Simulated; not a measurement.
HfO2, response to strain

Take HfO2 in the fluorite structure (space group Fm-3m, No. 225) as the base.

```
HfO2
1.0
    0.00000     2.50052     2.50052
    2.50052     0.00000     2.50052
    2.50052     2.50052     0.00000
Hf O
1 2
Direct
  0.00000   0.00000   0.00000
  0.25000   0.25000   0.25000
  0.75000   0.75000   0.75000
```

Cartesian axes are those of the cell as printed.

Strains are applied to the cell and any free atomic positions relax.

All numbers come from plane-wave PAW DFT at the LDA level (unnamed code 420 eV), scalar-relativistic without spin-orbit coupling.

Candidates:
(a) uniaxial strain ε_zz = +1.50 %
(b) uniaxial strain ε_zz = −2.00 %
(c) uniaxial strain ε_zz = +3.00 %

Base values:

The band gap comes out as 3.66 eV.

Q: Order them by band gap, highest first.

A: (a) uniaxial strain ε_zz = +1.50 % (3.56 eV), (b) uniaxial strain ε_zz = −2.00 % (3.52 eV), (c) uniaxial strain ε_zz = +3.00 % (3.38 eV)

With Hf present, leaving out spin-orbit coupling can change the band edges. No phonon test of stability was made. This is not the structure that HfO2 has at room temperature and ambient pressure.
